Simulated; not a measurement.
# PtTe2: stress against strain

PtTe2 (1T layered, P-3m1, 23.013 Å³/atom and stress up to 0.01 GPa in the relaxed cell, c along z) under an equal strain ε in the (0001) plane with the normal axis free, as in a coherent film. PBEsol-D3(BJ) in a plane-wave DFT program (PAW, default set), 420 eV, 17×17×12 Γ-centred mesh, Fermi-Dirac smearing 0.10 eV; ions are relaxed, or left where forces stay under 0.02 eV/Å, within the symmetry of each cell. Against the start cell, which lies near the measured one, the relaxed cell differs by -6.0 % in volume and -5.0 % in c; the values below rest on it. Stress is positive for a compressed cell.

Here s stands for strain and y for stress xx.

| strain (%) | stress xx (GPa) |
|---|---|
| -3.00 | ? |
| -1.50 | 2.73 |
| -1.00 | 1.80 |
| -0.50 | 0.89 |
| 0.00 | -0.01 |
| 0.50 | -0.89 |
| 1.00 | -1.75 |
| 1.50 | -2.60 |

### Question
Using a straight line, estimate the missing y at s = -3.00 from the other rows, showing the fit.

### Answer
Means: s 0, y 0.024. About the means, the sum of products is -12.435 and the sum of squares of s is 7.0000; the slope is their ratio. Least squares gives y = 0.024 - 1.7764·s. Residuals (row less fit): 0.041, 0.000, -0.022, -0.034, -0.026, 0.002, 0.041; standard error 0.034 (degrees of freedom: 5). The slope gives the biaxial elastic modulus of this plane = about 180 GPa. At the withheld row, y = 0.024 - 1.7764 × (-3.0) = 5.353 GPa. The calculation gives 5.54 GPa, 0.187 GPa above the prediction (2.3 % of the range of y in the table). The row lies outside the fitted rows, so this is an extrapolation. From the scatter of the fitted rows alone, a prediction at this place has a standard error of 0.053 GPa, so the miss is 3.5 times that.

A polynomial of degree 2 through the 12 other runs of the series gives 5.59 there, much nearer to the calculated 5.54 than the straight line comes, so most of the miss is smooth curvature: the stress rises faster under compression than it falls under tension. The residuals of the line, positive at both ends and negative in the middle, show the same. In a metal these values are sensitive to mesh and smearing; energies are taken to zero smearing, stresses follow the free energy. The runs aren't spin-polarised. Spin-orbit coupling is left out, which can shift these values for the heavy elements here. Rows are the converged runs of the series near zero and its far end; series whose fitted rows scatter by over a few per cent of the range, as at a crossing or softening among them, aren't shown in this form, nor equations of state whose B0' disagrees with the runs' pressures. Most that stay on the fit to the last digits aren't either.
